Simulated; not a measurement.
We consider zinc-blende ZnO (metastable phase), described by PBEsol (PAW).

Settings: plane-wave cutoff 520 eV, 12×12×12 k mesh, Fermi–Dirac smearing 0.01 eV, scalar-relativistic PAW data made under PBE.

Computed points:

| V (Å³/atom) | E − E_lowest (meV/atom) | P (GPa) |
|---|---|---|
| 11.056 | 21.51 | 10.33 |
| 11.292 | 9.20 | 6.50 |
| 11.527 | 2.22 | 3.08 |
| 11.762 | 0.00 | 0.00 |
| 11.997 | 2.06 | -2.76 |
| 12.233 | 7.95 | -5.23 |
| 12.468 | 17.29 | -7.44 |

Question: Estimate the bulk modulus from the pressures at 11.527 and 11.997 Å³/atom, and compare it with a fit to all energies.

Answer: B = −V dP/dV. Between V = 11.527 and 11.997 Å³/atom, dP/dV = (-2.76 − (3.08))/(11.997 − 11.527) = -12.4 GPa per Å³/atom; at the midpoint 11.762 Å³/atom this gives B ≈ 146 GPa. The third-order Birch–Murnaghan fit gives V0 = 11.762 Å³/atom, B0 = 145 GPa, B′ = 4.5, which lies within 1 % of that estimate.

Note: the relaxation could not lower the start's symmetry, so the cell can be a saddle point above a distorted one.

The computed numbers hold no vibrational or temperature effects.
